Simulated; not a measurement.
The parent structure is AlAs in the wurtzite structure (space group P6_3mc, No. 186; a = 4.003 Å, c = 6.581 Å; a model cell, its experimental status unchecked). Axes: x lies along a and z along c of the hexagonal cell.

Modification: tensile biaxial strain of 1.47 % in the plane normal to [001], as in epitaxy on a mismatched substrate; the out-of-plane cell vector and the atoms relax.

Levels (PAW): PBEsol (420 eV, scalar-relativistic without spin-orbit coupling); PBEsol+SOC (420 eV, with spin-orbit coupling).

The geometry is relaxed with PBEsol.

| Quantity | Value |
|---|---|
| PBEsol width of the top valence band | 2.42 eV |
| PBEsol electron mass | 0.99 mₑ out of plane, 0.13 mₑ in plane (at Γ) |
| PBEsol band gap | 1.44 eV |

Problem. What does PBEsol+SOC give at this geometry for the width of the top valence band, electron mass and band gap?

Solution. The width of the top valence band rises by 0.04 eV to 2.46 eV; the electron mass is still 0.99 mₑ out of plane, 0.13 mₑ in plane (at Γ); the band gap falls by 0.087 eV to 1.36 eV.

Single points use the geometry relaxed with PBEsol. The spin-orbit shifts are approximate. Masses are band curvatures over ±0.01 Å⁻¹ around the edge. No phonon test of stability was made. This is not the structure that AlAs has at room temperature and ambient pressure.
